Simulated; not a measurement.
Al (fcc), Σ17 (223) [1-10] symmetric tilt. One Mg atom replaces one Al atom in a bicrystal of 32 atoms (one solute to 34 Å² of one boundary, a high coverage); atoms relaxed, cell held. Energies count from the site farthest from both boundaries, which lies only 3.9 Å away; negative means that the solute is drawn to the site. The cell is neutral. k-points: Γ-centred 3×11×2 mesh; occupations: Fermi-Dirac, 0.10 eV; spin polarisation not allowed. Scalar-relativistic, no spin-orbit coupling.

Sites tried, by distance from the nearest boundary plane (Å): 0.05, 0.34, 0.89, 1.37.

Question: Does Mg segregate by PBE run with an electronic-structure code, and with what energy at each site?

Answer: 0.05 Å: -0.05 eV; 0.34 Å: -0.01 eV; 0.89 Å: 0.03 eV; 1.37 Å: 0.08 eV. The most favoured site tried binds it by 0.05 eV.
